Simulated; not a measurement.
# The (332) surface of fcc Rh in its 1x1 cell, outermost plane spacing 0.41 Å in the ideal cut

Calculation: PBE (plane waves to 420 eV, PAW).

Set-up: 26 atoms, 10.2 Å thick at the start (thin: gaps and levels are the slab's own); mesh 14x3x1; 0.1 eV smearing; dipole correction on; all atoms relaxed; start symmetry kept, larger cells not searched; no spin, no spin-orbit, no U.

The surface energy (mean of both faces) is 2.22 J/m². The surface energy before relaxation is 2.27 J/m² and the work function of the top face is 4.96 eV. The energy released by relaxation is 0.22 eV and the cost is very roughly 27 core-minutes.
